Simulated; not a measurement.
CoSn (1 0 0) on alpha cristobalite (1 0 1) (film strained to the substrate, started from cuts of the bulks and a machine-learned relaxation; slabs Si14O28 and Co8Sn12, which can lie off the formulas)

A periodic stack without vacuum, CoSn (1 0 0) on alpha cristobalite (1 0 1) (film strained to the substrate, started from cuts of the bulks and a machine-learned relaxation; slabs Si14O28 and Co8Sn12, which can lie off the formulas): substrate slab Si14O28, film Co8Sn12, surface cells [[0, 1], [-1, 0]] and [[0, 2], [-1, 0]], film strained by -4.0 and +3.1 %, outermost planes OSi/OSi and Sn/Sn as cut, which need not be the usual terminations and can put a slab off its formula.

The start was prepared with a machine-learned potential, and the result is one local minimum, with the in-plane cell held and forces under 0.04 eV/Å; the film can end far from its bulk form.

Level of theory: PBE (plane waves to 420 eV, PAW). Spin–orbit coupling is left out; the runs are not spin-polarised. Its k-point mesh 3×5×1, Fermi–Dirac width 0.05 eV.

```
Property                                                                                   Result
--------------------------------------------------------------------------------  ---------------
interface area                                                                            44.4 Å²
period                                                                                    24.99 Å
heights between the nearest atoms of the two slabs at the two interfaces          0.48 and 0.61 Å
Si–Sn contacts across the interfaces within 1.22 times the sum of covalent radii   4, mean 2.71 Å
O–Sn contacts across the interfaces within 1.22 times the sum of covalent radii    4, mean 2.06 Å
```

```xyz
62
Lattice="8.7310 0.0000 -0.0288 -0.0001 5.0830 -0.0157 -0.8308 -0.0692 24.9951" Properties=species:S:1:pos:R:3 pbc="T T T"
Si     8.3420     4.4094     0.4589
Si     3.7309     1.8586     3.0198
O      0.8506     3.3728     0.6460
O      4.3140     1.6542     1.5333
O      7.3949     4.4176     1.8056
O      2.1023     1.5929     3.0313
Si     4.8510     4.4075     4.4600
Si     0.8017     1.5273     4.0179
Si     0.8696     1.9905     7.1188
Si     7.7918     4.0664     3.3729
O      6.4520     4.1696     4.2673
O      3.9854     3.3855     3.5426
O      1.2455     1.8667     5.5386
O      4.4595     0.8474     4.0751
O      0.1912     5.1022     3.9348
O      4.5067     4.1889     6.0307
O     -0.3486     2.5542     3.4879
O      8.0139     1.6861     7.2760
Si     2.0489     4.5429     8.5158
Si     6.7140     1.4757     8.2341
Si     6.5923     1.8643    11.2869
Si     4.9669     4.0140     7.5796
O      3.6466     4.2272     8.5101
O      1.2095     3.5073     7.5860
O      7.1903     1.6627     9.7824
O      1.7934     0.9648     7.9731
O      6.1439     5.0542     7.9923
O      1.5023     4.4621    10.0455
O      5.5362     2.5133     7.8196
O      4.9737     1.6562    11.1726
Si     7.7315     4.4017    12.7603
Si     3.6670     1.5909    12.1383
Si     4.3259     1.4347    15.1806
Si     1.9159     4.1380    11.5861
O      0.6057     4.2404    12.5323
O      6.9082     3.3700    11.7985
O      4.1684     1.9857    13.6494
O      7.2681     0.8265    12.3388
O      3.0617     5.1704    12.1065
O      7.4228     4.1247    14.3333
O      2.5187     2.6269    11.6571
O      3.4054     0.1279    15.4623
Co     1.7910     3.8658    18.4811
Co     6.0083     4.1095    18.2495
Sn     3.6803     3.5809    16.7566
Sn     6.4946     5.0038    15.9189
Sn     3.9361     4.0492    19.8330
Sn     8.1949     4.0170    19.7070
Sn     1.5534     1.3347    18.3431
Sn     6.1133     1.5782    18.6223
Co     1.7810     1.4227    23.0236
Co     5.7903     1.5665    22.9920
Co     1.6180     2.6838    20.6387
Co     6.1013     2.8333    20.8464
Co     1.6539     0.1596    20.6498
Co     6.1039     0.2168    20.8350
Sn     3.8219     1.4893    21.3853
Sn     8.2293     1.4782    21.6611
Sn     3.8296     1.5088    24.5386
Sn     8.9180     1.3986    24.8467
Sn     1.7659     3.9674    22.8654
Sn     6.0496     4.0969    23.1980
```
